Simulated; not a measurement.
## MoS2: x(Pb) = 0.75, 6 atoms, Cm

The reference is MoS₂ in the 3R-MoS2 type structure (space group R3m, No. 160; a = 3.1531 Å, c = 17.9913 Å (hexagonal axes); layered, stacked along the Cartesian z axis).

The other end (x = 1) is MoPb$_{2}$ (space group R3m, No. 160; a hypothetical phase, not in the database extracts checked; layered, stacked along the Cartesian z axis): 23.99 Å³/atom, gap zero; this end may not be an ambient phase.

Modification: a fraction x = 0.75 of the S sites is given to Pb, ordered in a cell of 6 atoms (starting symmetry Cm) and fully relaxed.

Calculations: unnamed code, PBE-D3(BJ), PAW, cutoff 420 eV, spin-orbit coupling left out. Settings: 15×15×9 k-points, 0.05 eV Fermi–Dirac smearing, for the changed cell.

- Volume per atom: 22.43 Å³ (base 17.21 Å³)
- Shortest interatomic distance: 2.367 Å (base 2.399 Å)
- Band gap: zero (base 0.77 eV)
- Mixing energy: -0.03 eV/atom (to 0.01 eV only: unlike meshes or grids) (against an end that may be hypothetical)
- Deviation of the volume from the linear (Vegard-type) interpolation: +0.6 %

Final structure:

```yaml
crystal:
  lattice:
    - [7.93865, -1.56647, 0.00000]
    - [7.93865, 1.56647, 0.00000]
    - [-0.93983, 0.00000, 5.41098]
  atoms:
    - { symbol: Mo, position: [0.00829, 0.00829, 0.00023] }
    - { symbol: Mo, position: [0.51334, 0.51334, 0.51279] }
    - { symbol: S, position: [0.10765, 0.10765, 0.38008] }
    - { symbol: Pb, position: [0.66038, 0.66038, 0.91292] }
    - { symbol: Pb, position: [0.86045, 0.86045, 0.27022] }
    - { symbol: Pb, position: [0.34980, 0.34980, 0.75706] }
```

Each cell is one ordered arrangement of few atoms, which overstates ordering effects compared with a random alloy. No phonon test of stability was made. The final runs are not spin-polarised. MoPb2 changed shape or symmetry markedly on relaxing and may have left the parent's structure type. Mo2Pb3S and MoPb2 have a high density of states at the Fermi level and may be magnetic at this level. Under x(Pb) = 0.75, 6 atoms, Cm the cell changed shape so far that it is another structure.
